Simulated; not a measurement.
## HfSi2: response to strain

Consider HfSi$_{2}$ (space group Cmcm, No. 63; a = 3.683 Å, b = 14.598 Å, c = 3.658 Å). Axes: x, y, z lie along a, b, c of the conventional cell.

Strains are applied to the cell and any free atomic positions relax; under biaxial strain the out-of-plane vector relaxes too.

Method: PBE, spin-orbit coupling left out.

Candidates:
(a) isotropic strain −2.96 %
(b) uniaxial strain ε_yy = +3.10 %
(c) uniaxial strain ε_xx = +0.65 %
(d) tensor shear ε_xz = +2.42 %
(e) biaxial strain +4.68 %, plane normal [001], relaxed out of plane

Notes on the quantities. energy relative to the base: free energy F.

Order them by energy relative to the base, highest first.

(a) isotropic strain −2.96 % (+58 meV/atom), (e) biaxial strain +4.68 %, plane normal [001], relaxed out of plane (+47 meV/atom), (d) tensor shear ε_xz = +2.42 % (+15 meV/atom), (b) uniaxial strain ε_yy = +3.10 % (+8.5 meV/atom), (c) uniaxial strain ε_xx = +0.65 % (+0.5 meV/atom)

Without a gap, meshes like the base's 13×13×13 leave anisotropic stresses uncertain by several tenths of a GPa, and small strain energies with them. No phonon test of stability was made. All final runs are without spin polarisation.
